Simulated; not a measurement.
# By hand: formation energy of InP (CsCl type, Pm-3m) from the elements

Consider the formation energy of InP (CsCl type, Pm-3m) from the elements. Reaction: P (black phosphorus) + In (I4/mmm) → InP (CsCl type). The sign is products less reactants. The value is per atom of the solid.

InP (CsCl type, Pm-3m), 2 atoms in the cell; this is a structure built by hand that this text hasn't matched to a measured one. Conventional cell: a = 3.3978 Å, b = 3.3978 Å, c = 3.3978 Å, α = 90.00°, β = 90.00°, γ = 90.00°.

The program with PAW potentials; structures come from PBE+D3(BJ) relaxations, nuclei static, no net charge. The program runs with its default PAW set. Other levels take these structures. The lattices are those relaxed with PBE+D3(BJ), so at other levels the solids can be strained. A dispersion term (D3(BJ), or D4 for r2SCAN) was computed beside these levels and is taken off wherever the name lacks it. Spin-orbit coupling is left out.

Total energies of the cells in eV, at zero smearing width. They compare only within one column; the weights balance every element.

```csv
cell,atoms,weight,r2SCAN
InP (CsCl type),2,+4,-6370.21045
P (black phosphorus),4,−1,-3036.47913
In (I4/mmm),1,−4,-5611.81799
```

r2SCAN: 4 × (-6370.21045) − (-3036.47913) − 4 × (-5611.81799) = 2.909 eV; dividing by 8 atoms gives 0.36 eV/atom.

What follows from the r2SCAN value: A formula unit of InP has 2 atoms, so it forms with 0.3637 × 2 = 0.727 eV, or 70.1 kJ/mol at 96.485 kJ/mol per eV.
